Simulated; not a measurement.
Substrate model: Si(100) 2x1 dimer surface, one row of 4 dimers, 5 layers, bottom layer H-capped and fixed, every top atom capped by H; cell 7.7 x 15.3 Å; two neighbouring H replaced by SH; about 5 Å thick over the host's atoms, 24 atoms held; the lower dihydride is canted and the layers over it are shifted sideways by a few tenths of an Å, alike in all states. Calculation: PBE-D3(BJ) (plane waves to 420 eV, PAW). k mesh 2 x 1 x 1. The slab states were run without spin polarisation. A thicker slab, a larger cell or a denser mesh can move such energies by a tenth of an eV or more. Energies are static: no zero-point or thermal part. Each state was relaxed from one prepared geometry.

End state of this step: the surface fragment of TMG exchanges a second ligand with a neighbouring S-H group. Atoms near the product:

```
atom     x (Å)  y (Å)   z (Å)
------  ------  -----  ------
S(62)   -2.914  8.502   9.674
S(64)    1.009  8.494   9.678
H(65)   -0.031  7.776  12.740
Ga(a0)  -0.955  7.385   9.770
C(a5)   -0.959  5.534  10.419
H(a6)   -0.951  4.832   9.580
H(a7)   -0.060  5.374  11.025
H(a8)   -1.866  5.372  11.012
C(a9)   -0.944  8.359  12.909
H(a10)  -0.950  9.240  12.257
H(a11)  -1.830  7.744  12.715
H(a12)  -0.965  8.692  13.953
```

What energy does it take to move CH4 into the gas, one a cell, with the surface relaxed behind it, and what are its closest contacts before it leaves?

0.14 eV. Its closest contacts to the rest of the cell: H(a11)...H(a8) 2.92 Å, H(65)...H(a7) 2.95 Å, H(a11)...Ga(a0) 3.09 Å.

Here TMG is trimethylgallium.
